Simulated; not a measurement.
```xyz
40
Lattice="4.3817 0.0000 0.0000 0.0000 4.3817 0.0000 0.0000 0.0000 62.4234" Properties=species:S:1:pos:R:3 pbc="T T T"
Cd     0.0000     0.0000     0.0526
Se     2.1908     0.0000     1.6064
Cd     2.1908     2.1908     3.1565
Se     0.0000     2.1908     4.7026
Cd     0.0000     0.0000     6.2496
Se     2.1908     0.0000     7.7964
Cd     2.1908     2.1908     9.3437
Se     0.0000     2.1908    10.8912
Cd     0.0000     0.0000    12.4393
Se     2.1908     0.0000    13.9876
Cd     2.1908     2.1908    15.5364
Se     0.0000     2.1908    17.0854
Cd     0.0000     0.0000    18.6348
Se     2.1908     0.0000    20.1844
Cd     2.1908     2.1908    21.7343
Se     0.0000     2.1908    23.2843
Cd     0.0000     0.0000    24.8345
Se     2.1908     0.0000    26.3848
Cd     2.1908     2.1908    27.9352
Se     0.0000     2.1908    29.4856
Cd     0.0000     0.0000    31.0361
Se     2.1908     0.0000    32.5865
Cd     2.1908     2.1908    34.1368
Se     0.0000     2.1908    35.6870
Cd     0.0000     0.0000    37.2370
Se     2.1908     0.0000    38.7869
Cd     2.1908     2.1908    40.3365
Se     0.0000     2.1908    41.8859
Cd     0.0000     0.0000    43.4349
Se     2.1908     0.0000    44.9837
Cd     2.1908     2.1908    46.5320
Se     0.0000     2.1908    48.0801
Cd     0.0000     0.0000    49.6275
Se     2.1908     0.0000    51.1749
Cd     2.1908     2.1908    52.7217
Se     0.0000     2.1908    54.2687
Cd     0.0000     0.0000    55.8148
Se     2.1908     0.0000    57.3649
Cd     2.1908     2.1908    58.9187
Te     0.0000     2.1908    60.6974
```

These are PBE (plane waves to 420 eV, PAW) values and carry that method's errors. Spin–orbit coupling is left out; with elements this heavy it can move edges by tenths of an eV. Its k-point mesh 6×6×1, Fermi–Dirac width 0.01 eV.

Problem. This cell holds two materials in layers. Name them, and give its gap.

Solution. A (001) superlattice of 19 double layers of CdSe and 1 of CdTe (both in the zinc blende type), in-plane lattice that of CdSe; the cell holds Cd20Se19Te1 (CdSe held in this type, which need not be the stable form).
strain of bulk CdTe held on this lattice, in plane and along the normal: -6.36 %, then +7.93 %
PBE gap of the superlattice over the mesh and listed points off it: 0.28 eV
